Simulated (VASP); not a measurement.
# ZrO2: energy against strain

ZrO2 (fluorite, Fm-3m, 11.002 Å³/atom and stress up to 0.28 GPa in the relaxed cell, cube axes along x, y and z) under a strain ε along a cube axis (axis z), the other axes held. r2SCAN in VASP (plane waves, PAW), 600 eV, 10×10×10 Γ-centred mesh, Gaussian smearing 0.05 eV; ions are relaxed, or left where forces stay under 0.02 eV/Å, within the symmetry of each cell.

Here s stands for strain and y for E less E0.

| strain (%) | E less E0 (meV/atom) |
|---|---|
| -1.00 | 2.10 |
| -0.50 | 0.56 |
| 0.00 | 0.00 |
| 0.50 | 0.42 |
| 1.00 | 1.79 |
| 2.50 | ? |

Question: Fit y against s with a parabola, and predict the withheld value at s = 2.50.

Answer: Least squares gives y = 0.003 - 0.1520·s + 1.9429·s². Residuals (row less fit): 0.002, -0.005, -0.003, 0.007, -0.004; standard error 0.007 (degrees of freedom: 2). Twice the quadratic coefficient over the volume, 2 × 1.9429 meV × 10⁴ × 0.1602 / 11.002 Å³, is the elastic constant C11 = 566 ± 2 GPa (± standard error of the fit, which holds the terms cut off). At the withheld row, y = 0.003 - 0.1520 × 2.5 + 1.9429 × 2.5² = 11.766 meV/atom. The calculation gives 11.37 meV/atom, 0.396 meV/atom below the prediction (3.5 % of the range of y in the table). The row lies outside the fitted rows, so this is an extrapolation. From the scatter of the fitted rows alone, a prediction at this place has a standard error of 0.046 meV/atom, so the miss is 8.6 times that.

A polynomial of degree 3 through the 7 other runs of the series gives 11.38 there, so most of the miss is curvature that the fit leaves out. The primitive cell can neither tilt nor turn polar against its symmetry, as such crystals can under strain. ZrO2 is here the high-temperature cubic form, which is unstable at 0 K; the monoclinic form is the stable one. Rows are the converged runs of the series near zero and its far end, less any whose ions stayed unrelaxed beside relaxed ones; series whose fitted rows scatter by over a few per cent of the range, as at a crossing or softening among them, aren't shown in this form. Most that stay on the fit to the last digits aren't either.
